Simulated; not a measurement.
**BeTe: thickness series**

Consider BeTe in the zinc blende structure (space group F-43m, No. 216; a = 5.6046 Å). Axes: x, y, z lie along the cube axes.

Free-standing slabs (2 atom(s) a layer) normal to [110] with 15 Å of vacuum; in-plane cell held at bulk, atoms relaxed. The single layer is a row of separate zigzag Be–Te chains, each atom with two neighbours, not a connected sheet.

Method: Kohn–Sham DFT with the PBEsol functional, run with PAW and 420 eV plane waves, no SOC.

Computed cases, in order: 1 layer; 2 layers; 3 layers; 4 layers; 5 layers; 6 layers; 7 layers.

Task: Between which two neighbouring cases does the gap turn between direct and indirect?

Result: Between 1 layer (1.76 eV, direct at U) and 2 layers (2.49 eV, indirect, Γ → Γ–X (90 % along)). The whole series: 1 layer: 1.76 eV, direct at U; 2 layers: 2.49 eV, indirect, Γ → Γ–X (90 % along); 3 layers: 1.05 eV, indirect, Γ → X; 4 layers: 1.75 eV, indirect, Γ → Γ–X (83 % along); 5 layers: 1.45 eV, indirect, Γ → X; 6 layers: 1.58 eV, indirect, Γ → X; 7 layers: 1.41 eV, indirect, Γ → X.

Spin-orbit coupling, missing from the scalar runs, can matter with Te. Whether these cells are dynamically stable was not tested. k-point labels follow each cell's own Brillouin zone.
